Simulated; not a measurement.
Consider ZnO in the wurtzite structure (space group P6_3mc, No. 186; a = 3.2352 Å, c = 5.2113 Å).

The values are results of r2SCAN, scalar-relativistic without spin-orbit coupling, earlier PAW set, not measurements.

Carriers are added at fixed cell with a uniform background; the Fermi–Dirac width is that of 300 K.

One change was made to it. Results:

```tsv
quantity	base	after
gap between the host's bands	1.23 eV	1.43 eV
Fermi level relative to the doped band's edge (positive inside the band; to 0.05 eV)	–	+0.30 eV
gap character	direct at Γ	direct at Γ
```

### Question
Which of these changes matches the shifts?
A. holes 5.0×10^21 cm⁻³
B. electrons 7.0×10^21 cm⁻³
C. holes 1.0×10^21 cm⁻³

### Answer
A, holes 5.0×10^21 cm⁻³. For comparison, the Fermi level from band edge in the other runs: holes 1.0×10^21 cm⁻³ gives +0.10 eV; electrons 7.0×10^21 cm⁻³ gives +2.75 eV.

Carriers are added with a uniform compensating background; total energy and stress of such cells depend on the potential's zero and are not compared; many-body gap narrowing is missing at this level. Whether these cells are dynamically stable was not tested.
